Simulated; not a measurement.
**Effect of tensor shear ε_xz = +1.67 % on CdSe**

Base system: CdSe in the wurtzite structure (space group P6_3mc, No. 186; a = 4.383 Å, c = 7.154 Å). Axes: x lies along a and z along c of the hexagonal cell.

Perturbation: a pure shear with ε_xz = ε_zx = 0.0167, atoms relaxed at fixed cell.

The values are results of PBE (plane waves to 420 eV, PAW, spin-orbit coupling left out), not measurements. Settings: 9×9×5 k-points, 0.05 eV Fermi–Dirac smearing.

| quantity | base | changed | shift |
|---|---|---|---|
| space group | P6_3mc (No. 186) | Cc (No. 9) | – |
| shortest interatomic distance | 2.682 Å | 2.678 Å | -0.004 Å |
| energy relative to the base (free energy F) | 0 meV/atom | +1.3 meV/atom | +1.3 meV/atom |
| pressure (mean of the normal stresses, compression positive) | 0.00 GPa | 0.00 GPa | -0.006 GPa |
| band gap (an upper bound: an edge found on the path is not a true extremum; the changed cell) | 0.54 eV | 0.51 eV | -0.037 eV |
| largest internal atomic displacement | – | 0.012 Å | – |
| stress (xx, yy, zz, yz, xz, xy; compression positive) | – | (-0.02, 0.01, 0.01, 0.00, -0.42, 0.00) GPa | – |

The cells carry an imposed strain or load. Stability against distortions was not tested.

The program is an electronic-structure code.
